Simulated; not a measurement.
MoSi2, response to strain

Take MoSi$_{2}$ (space group I4/mmm, No. 139; a = 3.217 Å, c = 7.875 Å; relaxed with 0.1 eV smearing) as the base. Axes: x, y, z lie along a, b, c of the conventional cell.

Strains are applied to the cell and any free atomic positions relax; under biaxial strain the out-of-plane vector relaxes too; under stress the whole cell relaxes.

The values are results of PBE (plane waves to 420 eV, PAW, no SOC), not measurements.

Notes on the quantities. pressure: mean of the normal stresses, compression positive; energy relative to the base: free energy F.

| case | shortest interatomic distance | pressure | energy relative to the base |
|---|---|---|---|
| base | 2.597 Å | 0.0 GPa | 0 meV/atom |
| biaxial strain +0.60 %, plane normal [001] | 2.591 Å | -1.8 GPa | +1.4 meV/atom |
| biaxial strain +0.99 %, plane normal [001] | 2.586 Å | -3.0 GPa | +3.8 meV/atom |
| isotropic strain −3.12 % | 2.536 Å | 24.1 GPa | +85 meV/atom |
| isotropic strain −0.81 % | 2.582 Å | 5.3 GPa | +5.3 meV/atom |
| uniaxial strain ε_xx = −1.64 % | [?] | 3.4 GPa | +4.6 meV/atom |
| uniaxial strain ε_xx = +2.38 % | 2.593 Å | [?] | +9.0 meV/atom |
| tensor shear ε_yz = +0.98 % | 2.598 Å | 0.1 GPa | +3.1 meV/atom |
| uniaxial stress, 1 GPa tension along z | 2.603 Å | – | +0.1 meV/atom |
| tensor shear ε_yz = −1.29 % | 2.597 Å | 0.1 GPa | +5.5 meV/atom |

Question: Some entries are withheld; estimate them.

Answer: 
- uniaxial strain ε_xx = −1.64 %, shortest interatomic distance: 2.601 Å
- uniaxial strain ε_xx = +2.38 %, pressure: -4.3 GPa

Beyond what the load breaks, stability against distortions was not tested. All final runs are without spin polarisation.

The program is a first-principles code.
